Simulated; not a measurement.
The reference is Tl in the hcp (Mg type) structure (space group P6_3/mmc, No. 194; a = 3.4761 Å, c = 5.4715 Å; relaxed with 0.1 eV smearing). Axes: x lies along a and z along c of the hexagonal cell.

Computed with PBEsol (PAW, no SOC).

Perturbation: every lattice vector is shortened by 2.50 %; the atoms relax in the strained cell.

Predict the stress tensor and what it implies for the stiffness.

Stress of the strained cell less that of the base (GPa, compression positive):
```
    3.2     0.0     0.0
    0.0     3.2     0.0
    0.0     0.0     3.7
```

Then B = −ΔP/(ΔV/V₀) with ΔV/V₀ = -0.0731 gives secant stiffness values (nonlinear terms included at this strain): B (at held cell shape, above the free-shape value) ≈ 46 GPa.

As a check, the harmonic strain energy −½ V₀ Δσ:ε is 23 meV/atom; the computed energy rise is 20 meV/atom.

Whether these cells are dynamically stable was not tested.
